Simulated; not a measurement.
Defect migration in fcc Cu: Zr-vacancy pair (Zr on one host Cu site, one Cu site vacant), neutral cell. The step: the Zr atom itself jumps into the vacancy (Zr-vacancy distance between ideal sites 2.57 Å throughout); the atom moves 1.95 Å along (0.00, 0.38, 0.38) of the unit cell; the moving atom starts with neighbours 4 Cu at 2.60, 2 Cu at 2.65, 4 Cu at 2.74, Cu at 2.84, 2 Cu at 3.33 Å and ends with 4 Cu at 2.60, 2 Cu at 2.65, 4 Cu at 2.74, Cu at 2.84, 2 Cu at 3.33 Å. A PBE band (plane-wave PAW, a 2×2×2 k-point mesh shifted by half a step, 32 host sites, 17 SCF runs with any check of the saddle's order, static, no finite-size correction) gives a forward barrier of 0.38 eV. The saddle point's order was not checked, and it lies on a symmetry element of the cell, where a band can be held. Forms of the defect that were not tried may lie lower.

Single points at the band's start and saddle point can refine it. Rough cost of one point, in units of the band's mean SCF on the same machine:

```json
[
 {"Level": "PBE, a 4×4×4 k-point mesh shifted by half a step", "Cost of one point": "about 7"},
 {"Level": "r2SCAN at 500 eV, a 2×2×2 k-point mesh shifted by half a step", "Cost of one point": "about 2"}
]
```

Question: Which of these move the barrier by more than 0.1 eV, and how far does each move it?

Answer: PBE, a 4×4×4 k-point mesh shifted by half a step: -0.20 eV; r2SCAN at 500 eV, a 2×2×2 k-point mesh shifted by half a step: 0.00 eV. Each functional is compared with PBE at the same k-points.

The program is a code for electronic structure.
